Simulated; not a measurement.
Starting structure for O on the 1x1 (0001) surface of hcp Ru, one in a 2x1 cell, started at the site 'bridge Ru-Ru (span 2.7 Å)'.

```yaml
crystal:
  lattice:
    - [5.44280, 0.00000, 0.00000]
    - [-1.36070, 2.35680, 0.00000]
    - [0.00000, 0.00000, 25.50000]
  atoms:
    - { symbol: Ru, position: [0.33333, 0.33333, 0.37633] }
    - { symbol: Ru, position: [0.83333, 0.33333, 0.37633] }
    - { symbol: Ru, position: [0.16667, 0.66667, 0.45766] }
    - { symbol: Ru, position: [0.66667, 0.66667, 0.45766] }
    - { symbol: Ru, position: [0.33333, 0.33333, 0.54234] }
    - { symbol: Ru, position: [0.83333, 0.33333, 0.54234] }
    - { symbol: Ru, position: [0.16667, 0.66667, 0.62367] }
    - { symbol: Ru, position: [0.66667, 0.66667, 0.62367] }
    - { symbol: O, position: [0.16667, 0.16667, 0.69034] }
```

Computed with PBE (plane waves to 420 eV, PAW).

Slab: 9 atoms, 6.3 Å thick at the start under the adsorbate (thin: gaps and levels are the slab's own); k 6x12x1, smearing 0.1 eV, dipole-corrected; 4 atoms held, the rest relaxed; symmetry of the start imposed; no spin, no spin-orbit, no U, no dispersion correction. Held atoms (counted from 1): 1, 2, 3, 4.

Q: Which atoms move most when this structure relaxes, how far, and what energy is gained?

A: the energy falls by 1.46 eV. At the end it is bonded to 3 Ru. In PBE it is, or lies within 0.03 eV of, the lowest of the starts that converged. Moves over a fifth of the largest (Å, atoms counted from 1):

```
atom    Δx    Δy     Δz
----  ----  ----  -----
O9    0.75  0.43  -0.43
```

Path of the relaxation:

| step | E − E_final (eV) | largest force component (eV/Å) |
|---|---|---|
| 1 | 1.464 | 4.328 |
| 2 | 0.690 | 0.868 |
| 4 | 0.519 | 0.547 |
| 5 | 0.324 | 0.723 |
| 6 | 0.088 | 0.564 |
| 7 | 0.023 | 0.445 |
| 9 | 0.000 | 0.030 |
| 10 | 0.000 | 0.008 |
